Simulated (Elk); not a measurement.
Elk run on CsCo₂As₂ (I4/mmm, 5 atoms in the cell): self-consistent single point.

Computed with PBEsol, spin-orbit coupling in second variation, all-electron FP-LAPW, Elk's shipped species files, APW+lo basis with extra local orbitals in Elk 10.2.4.

```
CELL_PARAMETERS angstrom
     -1.90055     1.90055     7.53960
      1.90055    -1.90055     7.53960
      1.90055     1.90055    -7.53960
ATOMIC_POSITIONS crystal
  Cs 0.00000 0.00000 0.00000
  Co 0.75000 0.25000 0.50000
  Co 0.25000 0.75000 0.50000
  As 0.33601 0.33601 0.00000
  As 0.66399 0.66399 0.00000
```

Reference input (self-consistent single point, DFT, PBEsol, all-electron FP-LAPW, Elk's shipped species files, APW+lo basis with extra local orbitals): xctype = 22; rgkmax = 8; stype = 0; swidth = 0.00499791 Ha; ngridk = 6 6 6; gmaxvr = 14 1/bohr; nxlo = 2; lorbcnd = true; rmtscf = 0.85; lmaxi = 2. This run's input differs from it in these lines:

```diff
@@ -5,2 +5,5 @@
   22
+
+spinorb
+  .true.
 
@@ -23,2 +26,5 @@
   2
+
+nempty
+  10
```

The program printed (abridged):

```
│ Self-consistent loop started │
│ Loop number : 1 │
 total energy                :     -15134.9511839
 total moment                :  -0.3981615317E-20  0.2731473339E-23  0.3279234655E-22
│ Loop number : 2 │
 total energy                :     -15131.6190365
 total moment                :   0.6373637921E-20 -0.5016940100E-23 -0.1232259037E-21
RMS change in Kohn-Sham potential (target) :   0.2170647065     (  0.1000000000E-05)
Absolute change in total energy (target)   :    3.332147392     (  0.1000000000E-03)
│ Loop number : 3 │
 total energy                :     -15129.1712946
   [... lines left out ...]
 total energy                :     -15090.9743558
 total moment                :   0.1305676085E-19 -0.1173012049E-22  0.7428303082E-24
RMS change in Kohn-Sham potential (target) :   0.6267971711E-07 (  0.1000000000E-05)
Absolute change in total energy (target)   :   0.1143320023E-03 (  0.1000000000E-03)
│ Loop number : 18 │
 total energy                :     -15090.9743624
 total moment                :   0.2236809520E-19 -0.5222873411E-23  0.5447058378E-24
RMS change in Kohn-Sham potential (target) :   0.2698451644E-07 (  0.1000000000E-05)
Absolute change in total energy (target)   :   0.2198461152E-04 (  0.1000000000E-03)
Convergence targets achieved

│ Loop number : 19 │

Energies :
 Fermi                       :     0.275064606050
 xc effective B-field        :    -0.896955063760E-10
 external B-field            :      0.00000000000
 total energy                :     -15090.9743651
 (external B-field energy excluded from total)

Density of states at Fermi energy :    42.47788243
 (states/Hartree/unit cell)

Estimated indirect band gap :   0.4956479454E-02
 from k-point     12 to k-point     13
Estimated direct band gap   :   0.5854582276E-02
 at k-point     12

Charges :
 core                        :    96.00000000
 valence                     :    79.00000000
 interstitial                :    11.15173798
 muffin-tins (core leakage)
  species :    1 (Cs)
   atom    1                 :    51.96523324     (  0.2033790040E-03)
  species :    2 (Co)
   [... lines left out ...]
  species :    3 (As)
   atom    1                 :   0.2124169158E-20   0.000000000       0.000000000
   atom    2                 :   0.2124169158E-20   0.000000000       0.000000000
 total in muffin-tins        :   0.1683038846E-19 -0.2639603625E-23  0.5406774367E-25
 total moment                :   0.1683431263E-19 -0.7475872133E-23  0.1752001282E-23

│ Self-consistent loop stopped │
```

The run converged in 19 iterations. No starting moments or magnetic field were set, so it stayed non-magnetic; the zero moments don't show that this is the ground state, as no magnetic order was tried. The count includes the last loop, which Elk runs after its targets are met. 

The starting cell comes from a database of computed structures (which also holds hypothetical and non-ambient phases and stackings), without a prior relaxation at this level. Its lattice was rescaled by a random factor within 2.5 % of one. Values depend on the basis (sphere radii, cutoffs, local orbitals), which need not be converged. The log's line on a gap gives a spacing of levels on this mesh, which the program prints for metals too.

Cost on one core of a shared machine: roughly 7 min.
